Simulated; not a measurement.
## Amorphous silicon (Si₆₄)

Preparation: random packing, a CHGNet melt and quench, and a DFT relaxation. The hot cell started wider than the set density and was brought back towards it in steps. It is the lowest in DFT energy of 2 quenches. It is a model cell: composition and starting density were chosen by hand, and all elements were melted together. No dispersion term was used. It was annealed in between by ab initio MD, 81 steps of 2.0 fs from 1045 K.

Level of theory: PBE, scalar-relativistic without spin-orbit coupling (plane waves to 420 eV, PAW). Geometry, pressure, stress and energy are those of the PBE run. Its sampling: a 2×2×2 Γ-centred mesh; Fermi-Dirac width 0.05 eV; no spin polarisation. The levels at the Fermi energy are partly filled. A closed spacing in one fast-quenched cell at PBE doesn't show the material to be a metal.

The number of atoms in the cell is 64. The density (volume relaxed, without dispersion) comes out as 2.21 g/cm^3 and the volume per atom comes out as 21.07 Å³. The pressure on a 2×2×2 Γ-centred mesh comes out as -0.02 GPa and the largest force and stress component on that mesh (the relaxation ran on one k-point at (1/4, 1/4, 1/4)) is 0.22 eV/Å and 0.9 GPa. The energy relative to silicon (lowest mix at this level among the phases computed, not always the ambient ones) comes out as 0.304 eV/atom and the gap on a 2×2×2 Γ-centred mesh (PBE) is within the smearing (under twice its width).

Cut-offs for bonds: Si-Si 2.68 Å.

The mean coordination of Si is 4.00 (1 with 2, 1 with 3, 59 with 4, 3 with 5) and the mean Si-Si bond is 2.393 Å (spread 0.066 Å, 128 counted). The bond angle at Si is mean 107.8°, spread 16.3°.

Its density started from a set value of 2.17 g/cm³. The quench (nominally 120 K/ps over its main leg) was far faster than any real one, so the model tends to hold more defects than a real film. Values belong to this one cell and scatter from quench to quench. The volume was free in the relaxation, at fixed shape. Stress components on the final sampling reach 0.9 GPa. On a 2×2×2 Γ-centred mesh force components of up to 0.22 eV/Å stay, since the relaxation ran on one k-point at (1/4, 1/4, 1/4).
